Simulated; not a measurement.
Starting structure for O on the 1x1 (0001) surface of hcp Co, ferromagnetic, one in a 2x1 cell, started at the site 'bridge Co-Co (span 2.5 Å)'.

```
CELL_PARAMETERS angstrom
      4.98583     0.00000     0.00000
     -1.24646     2.15893     0.00000
      0.00000     0.00000    25.50000
ATOMIC_POSITIONS crystal
  Co 0.33333 0.33333 0.38286
  Co 0.83333 0.33333 0.38286
  Co 0.16667 0.66667 0.45946
  Co 0.66667 0.66667 0.45946
  Co 0.33333 0.33333 0.54054
  Co 0.83333 0.33333 0.54054
  Co 0.16667 0.66667 0.61714
  Co 0.66667 0.66667 0.61714
  O  0.16667 0.16667 0.67675
```

These are PBE (plane waves to 420 eV, PAW) values and carry that method's errors.

Model: 9-atom slab, 6.0 Å thick at the start under the adsorbate (thin: gaps and levels are the slab's own), 7x14x1 mesh, Fermi-Dirac 0.1 eV, dipole correction, 4 atoms held, the rest relaxed; start symmetry kept, larger cells not searched; spin-polarised, no spin-orbit, no U, no dispersion correction. Held atoms (counted from 1): 1, 2, 3, 4.

Which atoms move most when this structure relaxes, how far, and what energy is gained?

the energy falls by 1.11 eV. The run ends with a moment of 12.8 μB a cell. At the end it is bonded to 3 Co. In PBE it is, or lies within 0.03 eV of, the lowest of the starts that converged. Moves over a fifth of the largest (Å, atoms counted from 1):

```tsv
atom	Δx	Δy	Δz
O9	0.64	0.37	-0.38
```

Path of the relaxation:

| step | E − E_final (eV) | largest force component (eV/Å) |
|---|---|---|
| 1 | 1.114 | 3.513 |
| 2 | 0.753 | 2.615 |
| 3 | 0.585 | 1.940 |
| 4 | 0.374 | 0.819 |
| 5 | 0.152 | 0.932 |
| 6 | 0.020 | 0.474 |
| 7 | 0.001 | 0.091 |
| 8 | 0.000 | 0.024 |
